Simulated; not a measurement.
Step 3 of a relaxation of a melt-quenched model of amorphous silicon oxynitride (Si54O48N40). It is a model cell: composition and starting density were chosen by hand, and all elements were melted together.

```
CELL_PARAMETERS angstrom
     12.32209     0.02731     0.19152
      0.02731    12.40456    -0.03620
      0.19152    -0.03620    12.32108
ATOMIC_POSITIONS crystal
  Si 0.16936 0.32497 0.86393
  Si 0.50006 0.79644 0.49012
  Si 0.38667 0.50626 0.20500
  Si 0.59610 0.45807 0.71206
  Si 0.28192 0.10637 0.90302
  Si 0.69492 0.80538 0.44859
  Si 0.17083 0.96529 0.80471
  Si 0.75508 0.88071 0.67568
  Si 0.97354 0.92252 0.95134
  Si 0.57570 0.29844 0.88577
  Si 0.85327 0.48066 0.21051
  Si 0.60556 0.37450 0.47347
  Si 0.44590 0.44010 0.57334
  Si 0.61302 0.45255 0.07894
  Si 0.51420 0.86713 0.71449
  Si 0.23084 0.17577 0.66347
  Si 0.09449 0.38068 0.65569
  Si 0.34774 0.70382 0.81426
  Si 0.79397 0.56598 0.84535
  Si 0.85417 0.14476 0.98599
  Si 0.41468 0.19984 0.48364
  Si 0.96910 0.94208 0.70083
  Si 0.95643 0.71599 0.72962
  Si 0.09122 0.71141 0.48244
  Si 0.03490 0.09081 0.11989
  Si 0.17456 0.90174 0.05729
  Si 0.72750 0.31523 0.33197
  Si 0.92379 0.86980 0.47198
  Si 0.39559 0.45882 0.83660
  Si 0.32929 0.61916 0.42483
  Si 0.18712 0.76673 0.64571
  Si 0.83888 0.13428 0.73515
  Si 0.65064 0.11916 0.16328
  Si 0.27381 0.28466 0.28682
  Si 0.80860 0.75049 0.04695
  Si 0.88152 0.71020 0.29671
  Si 0.23104 0.51581 0.01855
  Si 0.04601 0.45425 0.02680
  Si 0.78567 0.31459 0.14755
  Si 0.98772 0.05966 0.34873
  Si 0.17748 0.16996 0.41738
  Si 0.72437 0.93717 0.02267
  Si 0.19696 0.26851 0.07866
  Si 0.59960 0.02565 0.39945
  Si 0.01624 0.08250 0.56197
  Si 0.11228 0.70782 0.94064
  Si 0.92415 0.34375 0.82774
  Si 0.56601 0.61271 0.88807
  Si 0.56831 0.81347 0.00975
  Si 0.32898 0.72048 0.05258
  Si 0.61050 0.08283 0.74761
  Si 0.52880 0.07488 0.97159
  Si 0.70573 0.17094 0.55132
  Si 0.20192 0.50044 0.53905
  O  0.80260 0.20642 0.63117
  O  0.37820 0.59578 0.30136
  O  0.39427 0.73119 0.44603
  O  0.28811 0.23064 0.16340
  O  0.26442 0.44880 0.88885
  O  0.95181 0.47550 0.11694
  O  0.62330 0.34036 0.00273
  O  0.03879 0.70723 0.83401
  O  0.08265 0.21112 0.10873
  O  0.95623 0.09778 0.22838
  O  0.86968 0.57845 0.29573
  O  0.88294 0.73411 0.15975
  O  0.50977 0.99735 0.74860
  O  0.50472 0.45776 0.16378
  O  0.49724 0.10199 0.44295
  O  0.86783 0.61955 0.74655
  O  0.70547 0.06509 0.46982
  O  0.15259 0.50534 0.66683
  O  0.39730 0.07697 0.95002
  O  0.21981 0.97665 0.93976
  O  0.60040 0.15940 0.63820
  O  0.95069 0.13222 0.45686
  O  0.27722 0.68569 0.70308
  O  0.12174 0.06184 0.35929
  O  0.21005 0.87430 0.71964
  O  0.44838 0.85161 0.60015
  O  0.14185 0.38030 0.52379
  O  0.92509 0.94544 0.36154
  O  0.25900 0.82035 0.11605
  O  0.63908 0.41848 0.35065
  O  0.80662 0.64484 0.95923
  O  0.45261 0.35836 0.90169
  O  0.13373 0.00086 0.13464
  O  0.63368 0.34651 0.77446
  O  0.14483 0.27055 0.33046
  O  0.84077 0.44443 0.87044
  O  0.62608 0.04034 0.26747
  O  0.58712 0.55627 0.00475
  O  0.59450 0.73757 0.90461
  O  0.86306 0.25586 0.05792
  O  0.60671 0.71253 0.49349
  O  0.42481 0.80931 0.80179
  O  0.53903 0.12900 0.09317
  O  0.76701 0.76231 0.34172
  O  0.45109 0.76993 0.05958
  O  0.35194 0.17937 0.60371
  O  0.19298 0.79850 0.51513
  O  0.32232 0.40530 0.26556
  N  0.23671 0.08344 0.77322
  N  0.63944 0.82314 0.70137
  N  0.74093 0.45020 0.12882
  N  0.68492 0.81189 0.08553
  N  0.69225 0.23778 0.21681
  N  0.18910 0.29612 0.72922
  N  0.58849 0.94786 0.97436
  N  0.00909 0.93771 0.56102
  N  0.59196 0.47064 0.57281
  N  0.31396 0.19975 0.39019
  N  0.58313 0.89028 0.41998
  N  0.03714 0.94138 0.82315
  N  0.97162 0.35385 0.70117
  N  0.47437 0.32489 0.49417
  N  0.23046 0.22817 0.94617
  N  0.44724 0.44231 0.71075
  N  0.84631 0.87096 0.97653
  N  0.32512 0.58128 0.09483
  N  0.65764 0.55561 0.79612
  N  0.85675 0.20826 0.85574
  N  0.25872 0.71855 0.92818
  N  0.70300 0.27571 0.46342
  N  0.79381 0.85668 0.53216
  N  0.74914 0.07024 0.06132
  N  0.10834 0.58003 0.99773
  N  0.97763 0.74745 0.40453
  N  0.17064 0.40519 0.07789
  N  0.96632 0.05601 0.00560
  N  0.58355 0.15918 0.86998
  N  0.06972 0.83001 0.00748
  N  0.14356 0.14593 0.55648
  N  0.05564 0.71141 0.62582
  N  0.88120 0.83751 0.72696
  N  0.84907 0.35492 0.26990
  N  0.74377 0.02540 0.73998
  N  0.95951 0.08185 0.68968
  N  0.42927 0.59481 0.85772
  N  0.34369 0.51373 0.51764
  N  0.18201 0.60504 0.44628
  N  0.03995 0.36739 0.91348
```

The numbers are results of PBE, scalar-relativistic without spin-orbit coupling (plane waves to 420 eV, PAW), not measurements. Sampling: the zone centre alone; Fermi-Dirac width 0.02 eV; no spin polarisation.

Give the forces on the atoms.


| atom | Fx | Fy | Fz |
|---|---|---|---|
| Si1 | 0.06 | -0.04 | 0.08 |
| Si2 | -0.06 | 0.01 | -0.07 |
| Si3 | -0.07 | 0.00 | 0.09 |
| Si4 | -0.05 | 0.06 | 0.04 |
| Si5 | 0.03 | -0.08 | -0.06 |
| Si6 | 0.02 | -0.04 | 0.03 |
| Si7 | -0.06 | 0.05 | 0.25 |
| Si8 | 0.07 | 0.07 | 0.01 |
| Si9 | 0.06 | 0.01 | 0.03 |
| Si10 | -0.05 | -0.04 | 0.01 |
| Si11 | -0.13 | -0.03 | 0.13 |
| Si12 | -0.01 | 0.05 | -0.01 |
| Si13 | 0.10 | 0.03 | -0.02 |
| Si14 | -0.03 | 0.11 | 0.03 |
| Si15 | 0.03 | 0.09 | -0.10 |
| Si16 | 0.03 | 0.00 | -0.04 |
| Si17 | 0.12 | -0.04 | 0.18 |
| Si18 | -0.01 | 0.06 | -0.04 |
| Si19 | 0.01 | 0.00 | -0.02 |
| Si20 | -0.18 | -0.03 | -0.04 |
| Si21 | -0.02 | -0.08 | 0.05 |
| Si22 | 0.09 | 0.02 | 0.05 |
| Si23 | -0.03 | -0.03 | 0.02 |
| Si24 | -0.04 | -0.04 | 0.06 |
| Si25 | -0.06 | 0.02 | -0.09 |
| Si26 | -0.11 | -0.15 | 0.19 |
| Si27 | 0.07 | -0.07 | -0.05 |
| Si28 | -0.04 | 0.01 | -0.02 |
| Si29 | -0.06 | -0.09 | 0.12 |
| Si30 | -0.16 | -0.02 | 0.03 |
| Si31 | 0.03 | 0.02 | 0.03 |
| Si32 | 0.01 | -0.02 | 0.02 |
| Si33 | 0.04 | -0.03 | 0.08 |
| Si34 | 0.07 | 0.00 | -0.02 |
| Si35 | 0.01 | 0.00 | 0.04 |
| Si36 | -0.14 | -0.01 | -0.07 |
| Si37 | -0.08 | 0.07 | 0.09 |
| Si38 | -0.03 | -0.01 | 0.05 |
| Si39 | -0.01 | 0.11 | -0.02 |
| Si40 | 0.05 | 0.00 | -0.08 |
| Si41 | -0.02 | 0.03 | -0.02 |
| Si42 | -0.04 | -0.08 | -0.01 |
| Si43 | -0.02 | -0.01 | 0.14 |
| Si44 | -0.09 | 0.01 | -0.05 |
| Si45 | 0.03 | 0.04 | -0.04 |
| Si46 | 0.03 | -0.10 | -0.04 |
| Si47 | 0.16 | 0.03 | 0.00 |
| Si48 | 0.01 | -0.02 | -0.04 |
| Si49 | 0.01 | 0.05 | 0.03 |
| Si50 | 0.07 | -0.05 | 0.00 |
| Si51 | 0.04 | 0.05 | 0.03 |
| Si52 | 0.02 | 0.06 | -0.09 |
| Si53 | 0.04 | 0.08 | 0.01 |
| Si54 | 0.11 | 0.03 | -0.02 |
| O55 | -0.02 | -0.07 | -0.05 |
| O56 | 0.19 | 0.03 | -0.15 |
| O57 | 0.10 | -0.09 | 0.00 |
| O58 | -0.06 | 0.07 | -0.06 |
| O59 | 0.10 | -0.03 | -0.14 |
| O60 | 0.09 | -0.01 | -0.11 |
| O61 | 0.06 | -0.12 | 0.00 |
| O62 | 0.01 | 0.08 | 0.06 |
| O63 | 0.06 | -0.02 | 0.01 |
| O64 | -0.10 | 0.00 | 0.07 |
| O65 | 0.15 | -0.04 | 0.01 |
| O66 | -0.05 | -0.07 | -0.03 |
| O67 | 0.02 | 0.00 | 0.00 |
| O68 | 0.00 | -0.05 | 0.01 |
| O69 | 0.06 | 0.06 | -0.06 |
| O70 | 0.04 | 0.01 | -0.01 |
| O71 | 0.04 | -0.03 | 0.01 |
| O72 | -0.04 | -0.02 | -0.04 |
| O73 | -0.04 | -0.06 | 0.15 |
| O74 | 0.00 | 0.10 | -0.28 |
| O75 | 0.01 | -0.04 | 0.05 |
| O76 | 0.00 | -0.01 | 0.03 |
| O77 | -0.05 | -0.05 | 0.06 |
| O78 | -0.05 | -0.03 | 0.07 |
| O79 | 0.05 | 0.01 | -0.23 |
| O80 | -0.03 | 0.01 | 0.03 |
| O81 | 0.00 | -0.02 | 0.01 |
| O82 | 0.09 | -0.04 | -0.01 |
| O83 | -0.08 | 0.09 | 0.00 |
| O84 | 0.01 | 0.01 | 0.03 |
| O85 | 0.03 | 0.02 | 0.02 |
| O86 | 0.03 | 0.17 | -0.02 |
| O87 | 0.07 | -0.01 | -0.02 |
| O88 | 0.05 | -0.09 | -0.05 |
| O89 | 0.07 | -0.05 | 0.07 |
| O90 | -0.05 | 0.04 | 0.04 |
| O91 | 0.01 | -0.02 | 0.00 |
| O92 | -0.02 | 0.03 | 0.04 |
| O93 | 0.02 | -0.04 | -0.02 |
| O94 | 0.13 | -0.01 | 0.08 |
| O95 | 0.03 | 0.04 | -0.02 |
| O96 | -0.01 | -0.05 | 0.10 |
| O97 | -0.04 | 0.04 | 0.00 |
| O98 | 0.05 | 0.06 | -0.01 |
| O99 | -0.02 | -0.04 | 0.00 |
| O100 | -0.04 | 0.04 | 0.00 |
| O101 | 0.06 | 0.02 | -0.01 |
| O102 | -0.12 | 0.01 | -0.04 |
| N103 | -0.01 | 0.05 | -0.04 |
| N104 | -0.01 | -0.13 | 0.05 |
| N105 | -0.03 | 0.00 | -0.02 |
| N106 | 0.05 | 0.00 | -0.05 |
| N107 | -0.01 | -0.05 | 0.00 |
| N108 | -0.08 | 0.03 | 0.01 |
| N109 | -0.03 | 0.04 | 0.04 |
| N110 | -0.03 | 0.07 | 0.02 |
| N111 | 0.00 | -0.03 | -0.01 |
| N112 | -0.01 | 0.11 | -0.01 |
| N113 | 0.02 | 0.01 | 0.06 |
| N114 | 0.03 | -0.09 | -0.06 |
| N115 | -0.21 | -0.01 | -0.19 |
| N116 | -0.01 | -0.06 | -0.01 |
| N117 | 0.05 | 0.08 | -0.09 |
| N118 | -0.03 | -0.03 | -0.03 |
| N119 | -0.04 | 0.03 | 0.04 |
| N120 | -0.01 | 0.01 | 0.01 |
| N121 | -0.03 | -0.04 | -0.01 |
| N122 | -0.04 | -0.06 | 0.04 |
| N123 | -0.04 | -0.01 | -0.02 |
| N124 | -0.12 | -0.01 | -0.03 |
| N125 | -0.02 | 0.03 | -0.03 |
| N126 | 0.08 | 0.12 | -0.08 |
| N127 | 0.07 | 0.05 | -0.02 |
| N128 | 0.00 | 0.01 | 0.05 |
| N129 | -0.01 | -0.08 | -0.05 |
| N130 | 0.08 | -0.04 | 0.03 |
| N131 | -0.03 | 0.03 | -0.01 |
| N132 | 0.04 | 0.09 | 0.00 |
| N133 | -0.01 | -0.05 | -0.01 |
| N134 | -0.04 | 0.00 | -0.04 |
| N135 | -0.05 | -0.02 | 0.02 |
| N136 | -0.04 | 0.09 | -0.02 |
| N137 | -0.09 | 0.02 | -0.06 |
| N138 | -0.08 | -0.03 | 0.05 |
| N139 | 0.05 | -0.03 | 0.04 |
| N140 | -0.06 | 0.00 | 0.00 |
| N141 | 0.00 | 0.04 | 0.01 |
| N142 | 0.05 | -0.01 | -0.05 |
(forces in eV/Å)
